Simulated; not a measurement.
The reference is CdS in the zinc blende structure (space group F-43m, No. 216; a = 5.9266 Å). Axes: x, y, z lie along the cube axes.

(Cell as relaxed with PBE.)

Levels (PAW): PBE (420 eV, no spin-orbit coupling); r2SCAN (500 eV, spin-orbit coupling left out).

Each level relaxes its own structure.

```csv
base,PBE,r2SCAN
volume per atom,26.02 Å³,25.38 Å³
lattice parameter a,592.7 pm,587.8 pm
band gap,1.04 eV,1.54 eV
```

Perturbation: compressive biaxial strain of 4.09 % in the plane normal to [001], as in epitaxy on a mismatched substrate; the out-of-plane cell vector and the atoms relax.

| quantity | PBE | r2SCAN |
|---|---|---|
| valence-band top at Γ (three highest levels, from the VBM) | 0.00, 0.00, -0.34 eV | … |
| electron mass | 0.13 mₑ out of plane, 0.11 mₑ in plane (at Γ) | … |
| shortest interatomic distance | 254.6 pm | … |
| band gap | 0.97 eV | … |

**Question.** Predict the r2SCAN column.

**Answer.** 
- valence-band top at Γ (three highest levels, from the VBM), r2SCAN: 0.00, 0.00, -0.36 eV
- electron mass, r2SCAN: 0.16 mₑ out of plane, 0.15 mₑ in plane (at Γ)
- shortest interatomic distance, r2SCAN: 252.8 pm
- band gap, r2SCAN: 1.47 eV

PBE's shortest interatomic distance lies 1.86 pm above r2SCAN's (0.7 %); PBE's band gap lies 0.495 eV below r2SCAN's. Neither level is exact; r2SCAN is the comparison here, not a measurement.

Masses are band curvatures over ±0.01 Å⁻¹ around the edge. Stability against distortions was not tested.
